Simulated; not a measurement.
Cell and atoms of amorphous Ta$_{18}$O$_{40}$: The frame is taken from the quench, at a set temperature of 300 K (mean kinetic temperature of the stretch 319 K), run with the CHGNet potential and a short-range wall. O atoms were pushed apart under 1.9 Å during the dynamics, to hinder bonds among them. The volume is set by the preparation, not predicted. It is a model cell: composition and starting density were chosen by hand, and all elements were melted together. Formal charges leave 10 electrons over. Levels lie close to the Fermi energy in this frame, and no moments were tried. The stretch lasted under a few ps.

```
CELL_PARAMETERS angstrom
      9.55932     0.00000     0.00000
      0.00000     9.55932     0.00000
      0.00000     0.00000     9.55932
ATOMIC_POSITIONS crystal
  Ta 0.56592 0.94981 0.43464
  Ta 0.66114 0.33865 0.72964
  Ta 0.06480 0.53071 0.93139
  Ta 0.02520 0.20172 0.81934
  Ta 0.80377 0.45302 0.30251
  Ta 0.64380 0.52969 0.05920
  Ta 0.38727 0.00631 0.84536
  Ta 0.47971 0.56422 0.49912
  Ta 0.23894 0.77146 0.70940
  Ta 0.05063 0.24909 0.43751
  Ta 0.70129 0.00467 0.79223
  Ta 0.75847 0.10155 0.18835
  Ta 0.28623 0.55393 0.17975
  Ta 0.07090 0.89653 0.06678
  Ta 0.36910 0.15582 0.22977
  Ta 0.17455 0.89730 0.36472
  Ta 0.86208 0.65617 0.79877
  Ta 0.38100 0.31314 0.92874
  O  0.71066 0.07303 0.99996
  O  0.32265 0.95488 0.65893
  O  0.46788 0.61463 0.10550
  O  0.53141 0.15512 0.76981
  O  0.25284 0.85623 0.91619
  O  0.86612 0.22155 0.33299
  O  0.37460 0.35246 0.14705
  O  0.92696 0.97210 0.18193
  O  0.22710 0.26028 0.35404
  O  0.82553 0.18166 0.74105
  O  0.79259 0.48186 0.71124
  O  0.98894 0.33022 0.96186
  O  0.07484 0.64558 0.74011
  O  0.17618 0.76018 0.51108
  O  0.03284 0.03743 0.93559
  O  0.42864 0.11395 0.04435
  O  0.23766 0.17207 0.84691
  O  0.55589 0.89573 0.85845
  O  0.56238 0.13959 0.32448
  O  0.69972 0.92810 0.28563
  O  0.68770 0.64722 0.91386
  O  0.98811 0.73320 0.98851
  O  0.79844 0.61089 0.19823
  O  0.20823 0.76373 0.20842
  O  0.51930 0.76379 0.45082
  O  0.67529 0.99457 0.59196
  O  0.51148 0.37662 0.60565
  O  0.05858 0.03668 0.44827
  O  0.06614 0.28774 0.63552
  O  0.38360 0.64189 0.66929
  O  0.36647 0.98285 0.37935
  O  0.83958 0.86756 0.79975
  O  0.20700 0.02518 0.18530
  O  0.11387 0.49013 0.13376
  O  0.97322 0.44218 0.39785
  O  0.32576 0.51985 0.39135
  O  0.70841 0.34131 0.15430
  O  0.64114 0.49233 0.41219
  O  0.58434 0.38862 0.91416
  O  0.26792 0.47147 0.89308
```

Calculation: PBE, scalar-relativistic without spin-orbit coupling (plane waves to 420 eV, PAW). Sampling: the zone centre alone; Fermi-Dirac width 0.02 eV; no spin polarisation. One k-point is coarse where levels lie close to the Fermi energy, as here: forces can move by some tenths of an eV/Å on a denser mesh.

Problem. What static pressure (without the ions' kinetic part) does the frame have on this sampling and cutoff?

Solution. -2.04 GPa

Problem. Give the DFT forces beside those of the CHGNet potential, and the mean absolute difference of the components.

Solution. 
```csv
atom,Fx,Fy,Fz,Fx CHGNet,Fy CHGNet,Fz CHGNet
Ta1,1.18,0.96,-1.54,0.77,0.59,-0.74
Ta2,-1.50,-2.33,-0.15,-0.40,-0.82,-0.25
Ta3,0.84,1.04,0.69,-0.45,0.50,-0.37
Ta4,-0.30,0.30,1.34,0.08,0.52,0.76
Ta5,-0.48,-2.58,1.54,-0.38,-1.61,0.54
Ta6,-0.76,0.93,-0.68,0.03,0.33,0.43
Ta7,-0.59,0.40,0.18,-0.60,0.46,0.27
Ta8,-2.37,-0.13,1.72,-0.86,-0.05,1.01
Ta9,1.17,-2.26,-0.30,0.11,-0.64,-0.25
Ta10,-0.08,-0.40,0.58,-0.41,0.03,0.54
Ta11,2.17,0.70,1.28,1.53,0.57,0.69
Ta12,0.51,-1.66,0.73,-0.12,-0.79,0.37
Ta13,0.64,0.55,1.65,0.75,0.39,1.07
Ta14,1.30,-0.15,1.23,0.56,0.07,-0.28
Ta15,-1.09,-0.72,1.23,-0.38,-0.03,0.57
Ta16,1.03,0.18,0.47,0.51,-0.15,0.90
Ta17,0.27,0.02,0.68,0.63,0.04,0.59
Ta18,0.60,-1.53,-0.11,-0.69,-0.28,0.03
O19,0.87,0.55,0.55,0.77,0.46,0.79
O20,-0.14,0.04,0.42,0.11,-0.16,0.43
O21,0.81,-0.55,0.21,0.40,-0.05,0.01
O22,-0.46,0.43,0.87,-0.16,0.21,0.46
O23,-0.17,0.71,-0.70,-0.01,0.16,-0.43
O24,-0.05,-0.16,-0.44,-0.07,-0.42,-0.38
O25,0.15,0.17,-0.80,0.03,-0.29,-0.17
O26,-1.06,1.25,-0.78,-0.03,0.33,-0.24
O27,-0.32,-0.63,-0.03,-0.10,-0.48,0.02
O28,-0.66,0.85,0.51,-0.49,0.47,0.28
O29,-0.07,0.98,-0.45,0.12,0.28,-0.31
O30,0.50,0.09,-1.53,0.11,-0.09,-0.84
O31,-0.95,0.26,0.15,-0.04,0.25,0.16
O32,-0.29,1.12,0.02,0.00,0.83,-0.34
O33,-0.57,0.64,-1.39,-0.43,-0.09,-0.44
O34,-0.16,-0.24,-0.90,-0.04,0.11,-0.80
O35,0.37,0.97,-0.15,0.86,0.54,0.04
O36,-1.52,-0.96,0.20,-1.53,-1.00,0.28
O37,-0.80,0.70,-1.32,-0.33,0.77,-1.04
O38,-0.87,0.27,0.69,-0.50,0.32,0.32
O39,0.66,0.02,-0.20,0.42,0.17,-0.04
O40,0.20,-1.46,-0.06,-0.01,-0.35,0.01
O41,-0.82,0.30,-1.53,-0.50,0.68,-1.12
O42,-0.33,-1.26,-0.09,-0.37,-0.50,-0.14
O43,0.13,-2.01,0.33,-0.02,-1.38,0.16
O44,-0.67,-0.47,-1.19,-0.41,-0.21,-0.90
O45,0.60,1.51,0.14,0.13,0.56,0.32
O46,-0.03,1.19,-0.09,0.05,0.45,-0.14
O47,-0.04,-0.79,-1.08,0.09,-0.37,-1.03
O48,-0.01,0.50,0.35,-0.05,0.16,0.04
O49,-0.31,0.40,-0.17,-0.36,0.19,0.10
O50,-0.29,0.01,-0.73,0.24,-0.41,-0.38
O51,0.60,1.09,-0.57,-0.06,0.42,-0.29
O52,-1.09,-0.04,-0.06,-0.93,-0.29,0.45
O53,1.16,0.11,0.77,1.21,0.11,0.74
O54,0.52,0.92,-1.41,0.17,0.46,-0.99
O55,0.53,0.61,0.14,0.14,-0.02,0.02
O56,2.11,-0.08,-1.08,0.70,0.09,-0.46
O57,0.09,0.54,0.59,-0.42,-0.27,-0.04
O58,-0.19,-0.90,0.25,0.63,-0.76,0.02
```
(forces in eV/Å)
Mean absolute difference 0.414 eV/Å against an r.m.s. DFT component of 0.88 eV/Å.
